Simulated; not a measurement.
Given:

```xyz
10
Lattice="4.7704 0.0000 0.0000 2.3852 4.1312 0.0000 2.3852 -1.3771 4.3913" Properties=species:S:1:pos:R:3 pbc="T T T"
Al     2.3852     1.3771     0.2423
Al     4.7704     0.0000     1.9533
Al     7.1555     1.3771     4.1490
Al     4.7704     2.7542     2.4380
O      7.8869     2.8644     3.2935
O      5.5017     1.2668     3.2935
O      3.3076     0.0000     3.2935
O      1.6538    -0.1103     1.0978
O      4.0390     1.4874     1.0978
O      6.2331     2.7542     1.0978
```

The cell is strained by −0.8 % along both directions of the xy plane, with its height and atoms relaxed. No spin polarisation.

Calculations: PBE, PAW, 420 eV (no spin-orbit coupling). Γ-centred 8×8×8 mesh, Fermi–Dirac width 0.05 eV.

Predict the space group, band gap and gap character.

The space group comes out as R-3c (No. 167) and the band gap comes out as 6.01 eV. The gap character is indirect, F–Γ (86 % along) → Γ, but only barely: the direct gap at Γ is 6.017 eV, against 6.010 eV for the indirect one. Without the strain, the same method puts both band edges at Γ.

Each relaxation kept the symmetry of its starting cell; stability was not tested.
